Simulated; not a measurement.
Structures of equal composition on the (000-1) surface of wurtzite AlN (N plane on top): 2x2 N adatom at H3; 2x2 N adatom at T4. The slabs share one bottom face, and each structure is named by its start. These are constructed structures in small cells; real faces may alloy, dewet or reconstruct in larger ones, and not all known structures of the face are among them. Slabs of about 13 Å, Fermi-Dirac smearing of 0.025 eV. Bottom of the slabs: H caps. Relaxed from the named starts with such symmetry as they have, on meshes of like density; energies extrapolated to zero smearing; spin only where a row says so; no spin-orbit coupling, no U. Brackets mark spin-polarised runs, whose order is one that fits the cell. Where a second, spin-polarised start was run, the lower counts.

Computed with r2SCAN, at the PBE geometry (plane waves to 500 eV, PAW).

Question: Order them by energy per 1x1 cell (lowest first) at the level r2SCAN, at the PBE geometry.

Answer: 2x2 N adatom at T4 (0.000 eV, gap 0.74 eV on the mesh), 2x2 N adatom at H3 (0.750 eV, a narrow gap of 0.19 eV by band count)
